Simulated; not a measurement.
**F on the 1x1 (001) surface of tetragonal WSi2 (cut with top plane Si), one in a 2x2 cell, started at the site 'top Si'**

Level of theory: PBE (plane waves to 420 eV, PAW).

Set-up: 25 atoms, 6.4 Å thick at the start under the adsorbate (thin: gaps and levels are the slab's own); mesh 5x5x1; 0.1 eV smearing; dipole correction on; 12 atoms held, the rest relaxed; held to the start's symmetry, so lower structures may exist; no spin, no spin-orbit, no U, no dispersion correction. At the end it is bonded to Si. In PBE it is, or lies within 0.03 eV of, the lowest of the starts that converged.

| Item | Result |
|---|---|
| adsorption energy against ½ F2(g) | -4.35 eV |
| work function of the top face | 5.04 eV |
| change of the work function | 0.56 eV |
| change of the step from the bottom to the top vacuum level, against the clean slab | 0.57 eV |
| energy released by relaxation | 0.12 eV |
| height of the binding atom over the mean of the host atoms within 0.3 Å of the top one | 3.092 bohr |
| nearest host atoms of the binding atom | Si at 1.63 Å, Si at 3.62 Å, Si at 3.62 Å |
| largest move of a host atom | 0.03 Å |
| cost | roughly 5 core-minutes |

A negative adsorption energy means that the adsorbate is more stable on the surface than in its reference.
